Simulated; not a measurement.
The reference is GaN in the zinc blende structure (space group F-43m, No. 216; a = 4.549 Å).

(Cell as relaxed with PBE.)

Levels (PAW): PBE (420 eV, spin-orbit coupling left out); PBEsol (420 eV, spin-orbit coupling left out).

Each level relaxes its own structure.

| base | PBE | PBEsol |
|---|---|---|
| volume per atom | 11.76 Å³ | 11.38 Å³ |
| lattice parameter a | 4.549 Å | 4.498 Å |
| band gap | 1.54 eV | 1.70 eV |

Modification: every Ga is replaced by In, then cell and atoms are relaxed.

| quantity | PBE | PBEsol |
|---|---|---|
| shortest interatomic distance | 2.186 Å | [?] |
| band gap | zero | [?] |

Problem. What does PBEsol give?

Solution. 
- shortest interatomic distance, PBEsol: 2.159 Å
- band gap, PBEsol: zero

PBE's shortest interatomic distance lies 0.027 Å above PBEsol's (1.3 %); the two agree on the band gap. Neither level is exact; PBEsol is the comparison here, not a measurement.

Whether these cells are dynamically stable was not tested. The final runs are not spin-polarised. This is not the structure that InN has at room temperature and ambient pressure. This is not the structure that GaN has at room temperature and ambient pressure. The zero or small gap of InN can change with the level of theory.
